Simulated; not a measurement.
A structure of tetragonal HfO2 (1 1 0) on alpha quartz (1 0 0) (film strained to the substrate, faces as cut) off equilibrium:

```
CELL_PARAMETERS angstrom
      5.50913     0.00423     0.09313
     -0.00034     5.01879    -0.16465
      3.16815    -2.95553    24.52641
ATOMIC_POSITIONS crystal
  Si 0.23382 0.98285 0.16741
  Si 0.94936 0.68308 0.07093
  Si 0.60663 0.19711 0.07863
  O  0.11140 0.60187 0.01080
  O  0.81135 0.42374 0.09163
  O  0.44221 0.15843 0.13637
  O  0.08703 0.81548 0.12079
  O  0.76377 0.90519 0.04809
  O  0.43726 0.29143 0.03765
  Si 0.07037 0.59437 0.34895
  Si 0.80739 0.23967 0.25971
  Si 0.47831 0.72795 0.25383
  O  0.04040 0.17817 0.21070
  O  0.67449 0.95855 0.27050
  O  0.25449 0.72940 0.30352
  O  0.89373 0.38946 0.31557
  O  0.61459 0.43379 0.23931
  O  0.37485 0.77864 0.19774
  Si 0.67472 0.85402 0.43483
  Si 0.35857 0.35468 0.43325
  O  0.91751 0.84668 0.38821
  O  0.60102 0.53891 0.43119
  O  0.19970 0.43407 0.49431
  O  0.73358 0.95846 0.49653
  O  0.45372 0.03915 0.42094
  O  0.21189 0.41338 0.38385
  Hf 0.16326 0.53188 0.57426
  Hf 0.66829 0.98150 0.57596
  Hf 0.03920 0.08693 0.66392
  Hf 0.54053 0.55893 0.66254
  O  0.17727 0.71212 0.66661
  O  0.67309 0.94173 0.66691
  O  0.37397 0.24799 0.60428
  O  0.87329 0.31343 0.60581
  Hf 0.04861 0.63159 0.75971
  Hf 0.54896 0.16684 0.76069
  O  0.30063 0.30297 0.70858
  O  0.79667 0.41832 0.70969
  O  0.40496 0.79127 0.75965
  O  0.90826 0.00406 0.75608
  Hf 0.91231 0.24187 0.85914
  Hf 0.41311 0.71525 0.85682
  O  0.05800 0.86526 0.85123
  O  0.56686 0.07853 0.84882
  O  0.23167 0.38301 0.80956
  O  0.73544 0.49884 0.81219
  Hf 0.93903 0.79944 0.95300
  Hf 0.41545 0.32222 0.95890
  O  0.15957 0.47088 0.90987
  O  0.64820 0.59468 0.91918
  O  0.27132 0.96748 0.93971
  O  0.77243 0.14582 0.94332
```

Level of theory: PBE (plane waves to 420 eV, PAW). No spin–orbit coupling; the runs are not spin-polarised. Its k-point mesh 4×5×1, Fermi–Dirac width 0.05 eV.

Task: What forces act on the atoms (eV/Å, in the order given), and what is the pressure?

Result: 
```
atom      Fx      Fy      Fz
----  ------  ------  ------
Si1   -0.073  -0.043   0.057
Si2    0.275  -0.236  -0.166
Si3   -0.336   0.202  -0.088
O4    -0.011   0.054   0.064
O5    -0.164   0.020   0.093
O6     0.331  -0.169  -0.325
O7    -0.038   0.198  -0.036
O8    -0.035   0.095   0.588
O9     0.191  -0.203   0.063
Si10  -0.005   0.049  -0.032
Si11  -0.035  -0.048   0.108
Si12   0.025   0.022   0.021
O13    0.101   0.038  -0.032
O14   -0.032   0.029  -0.073
O15    0.128   0.019   0.063
O16    0.003  -0.051  -0.031
O17    0.007   0.030  -0.024
O18   -0.192   0.004  -0.009
Si19   0.066  -0.093   0.093
Si20   0.031   0.066   0.090
O21    0.003   0.013  -0.064
O22   -0.029   0.021  -0.073
O23    0.023  -0.088  -0.050
O24   -0.093   0.041  -0.086
O25    0.007   0.022   0.044
O26   -0.059  -0.040   0.010
Hf27  -0.018  -0.040   0.023
Hf28  -0.012   0.096  -0.001
Hf29  -0.025   0.032  -0.024
Hf30  -0.002  -0.055  -0.040
O31    0.039  -0.018   0.007
O32    0.028  -0.041   0.006
O33    0.005   0.024  -0.003
O34    0.015  -0.012  -0.006
Hf35   0.037   0.001  -0.165
Hf36   0.025  -0.047  -0.135
O37   -0.039  -0.030   0.077
O38    0.057   0.039   0.075
O39   -0.024   0.063   0.022
O40    0.008  -0.035  -0.001
Hf41  -0.042   0.065   0.020
Hf42  -0.004  -0.017  -0.093
O43    0.064   0.057   0.034
O44    0.038  -0.038  -0.011
O45   -0.019   0.019   0.120
O46   -0.117  -0.046   0.098
Hf47  -0.034   0.052  -0.203
Hf48  -0.097   0.022  -0.048
O49    0.028   0.013   0.023
O50   -0.033  -0.014  -0.024
O51   -0.025   0.044   0.030
O52    0.056  -0.088   0.016
```

Pressure: -0.67 GPa.
